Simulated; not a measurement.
The reference is SnSe$_{2}$ in the CdI2 type structure (space group P-3m1, No. 164; layered, stacked along the Cartesian z axis).

```
SnSe2
1.0
    3.84018     0.00000     0.00000
   -1.92009     3.32569     0.00000
    0.00000     0.00000     6.00656
Sn Se
1 2
Cartesian
  0.00000   0.00000   0.00000
  0.00000   2.21713   1.59353
  1.92009   1.10856   4.41303
```

Cartesian axes are those of the cell as printed.

Level of theory: DFT with PBE-D3(BJ), PAW potentials and a 420 eV plane-wave cutoff, no spin-orbit coupling.

For the base:

| Quantity | Value |
|---|---|
| Shortest interatomic distance | 2.730 Å |
| Band gap | 0.36 eV |

Now apply this change: the cell is compressed by 1.00 % along x with no lateral relaxation, atoms relaxed at fixed cell.

**Question.** Estimate the effect on the energy relative to the base, shortest interatomic distance, band gap and stress.

**Answer.** The energy grows by 0.8 meV/atom; the shortest interatomic distance decreases by 0.0097 Å, from 2.730 Å to 2.721 Å; the band gap stays 0.36 eV; the stress (xx, yy, zz, yz, xz, xy; compression positive) amounts to (1.06, 0.28, 0.18, -0.04, 0.00, 0.00) GPa.

The cells carry an imposed strain or load. No phonon test of stability was made.
